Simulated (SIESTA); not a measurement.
A user runs SIESTA on SbPb₃S₄ (Pm, 8 atoms in the cell) and asks whether the run is sound. The aim is a self-consistent single point with DFT, LDA PW92, numerical atomic orbitals TZP, PseudoDojo LDA standard norm-conserving potentials (rewritten from UPF to PSML).

Cell that was meant: a = 4.2115 Å, b = 4.2734 Å, c = 17.5511 Å, α = 90.00°, β = 93.56°, γ = 90.00°.

Part of the input:

```

XC.functional                LDA
XC.authors                   PW92
PAO.BasisSize                SZ
PAO.EnergyShift              0.01 Ry
MeshCutoff                   300 Ry
%block kgrid.MonkhorstPack
```

The program printed (abridged):

```
reinit: Reading from file input.fdf

reinit: System Name: SbPb3S4
reinit: System Label: sbpb3s4

   [... lines left out ...]
        0.000000    4.273390    0.000000
       -1.088379    0.000000   17.517361

outcell: Cell vector modules (Ang)   :    4.211540    4.273390   17.551140
outcell: Cell angles (23,13,12) (deg):     90.0000     93.5553     90.0000
outcell: Cell volume (Ang**3)        :    315.2696
new_DM -- step:     1
Initializing Density Matrix...

Attempting to read DM from file... Failed...
DM filled with atomic data:

InitMesh: MESH = 48 x 48 x 192 = 442368
InitMesh: Mesh cutoff (required, used) =   300.000   332.022 Ry

stepf: Fermi-Dirac step function
        iscf     Eharris(eV)        E_KS(eV)     FreeEng(eV)     dDmax    Ef(eV) dHmax(eV)
   scf:    1    -9399.959483    -9395.966262    -9396.013783  0.599721 -2.652012  4.787595
   scf:    2    -9397.810341    -9396.950207    -9397.000082  0.053229 -2.691670  3.179361
   scf:    3    -9398.562027    -9397.906863    -9397.962041  0.091262 -2.801113  1.361265
   scf:    4    -9398.162766    -9398.130144    -9398.178746  0.092585 -2.873760  0.699892
   scf:    5    -9398.173594    -9398.155194    -9398.206033  0.010677 -2.865957  0.439021
   [... 5 lines left out ...]
   scf:   11    -9398.175623    -9398.175693    -9398.233921  0.000204 -2.877281  0.005913
   scf:   12    -9398.175387    -9398.175541    -9398.233926  0.000477 -2.876466  0.001727
   scf:   13    -9398.175531    -9398.175536    -9398.233927  0.000120 -2.876574  0.001259
   scf:   14    -9398.175543    -9398.175540    -9398.233927  0.000037 -2.876620  0.000955
SCF Convergence by DM+H criterion
max |DM_out - DM_in|         :     0.0000367156
max |H_out - H_in|      (eV) :     0.0009545377
SCF cycle converged after 14 iterations

Using DM_out to compute the final energy and forces

siesta: E_KS(eV) =            -9398.1755

siesta: E_KS - E_eggbox =     -9398.1755

siesta: Atomic forces (eV/Ang):
     1    0.601463   -0.000000    1.650732
     2   -0.013035    0.000000    0.071745
     3   -0.072241    0.000000   -0.112330
     4   -0.030285    0.000000   -0.482203
     5    0.221316    0.000000   -0.198856
     6   -0.720622   -0.000000    0.451658
     7    0.023289   -0.000000   -0.024531
     8   -0.009441    0.000000   -1.355692
   Tot    0.000444    0.000000    0.000521
   Max    1.650732
   [... lines left out ...]
siesta: FreeEng =     -9398.233927
siesta: Cell volume =        315.269632 Ang**3
siesta:         -14.76343673        -33.43183740  kBar
   [... lines left out ...]

mulliken: Qtot =       81.000

Mulliken Atomic Populations:
Atom #   charge [q] valence [e]  Species
     1     0.287654   14.712346  Sb
     2     0.356027   13.643973  Pb
     3     0.331107   13.668893  Pb
     4     0.323974   13.676026  Pb
     5    -0.349374    6.349374  S
     6    -0.253950    6.253950  S
     7    -0.359703    6.359703  S
     8    -0.335736    6.335736  S
 Total     0.000000
```

Question: Is anything amiss in this input, and did it matter?

Answer: The run is not sound. The fault is a minimal basis. One orbital a valence shell has little freedom to describe bonding. To fix it, use a double-zeta basis with polarisation or better. The run converged in 14 iterations without an error; against the sound input the pressure goes from -3.10 to -1.48 GPa and the largest force goes from 0.602 to 1.757 eV/Å.

The sound input it was made from differs as follows (other fixes are possible):
```diff
-PAO.BasisSize                SZ
+PAO.BasisSize                TZP
```

With that input, the run converged in 14 iterations: free energy E − TS -9405.3553 eV; Fermi level (on the code's own zero) -3.33 eV; pressure -3.10 GPa; largest force (vector length) 0.602 eV/Å (DFT, LDA PW92, numerical atomic orbitals TZP, PseudoDojo LDA standard norm-conserving potentials (rewritten from UPF to PSML)).

On the sound input: the starting cell comes from a database of computed structures (which also holds hypothetical and non-ambient phases and stackings), without a prior relaxation at this level. Values carry the incompleteness of an atom-centred basis. With a pressure of about -3 GPa the cell is away from its equilibrium volume at this level. Without a gap this mesh is coarse (it stands for a supercell whose shortest vector is 17 Å).
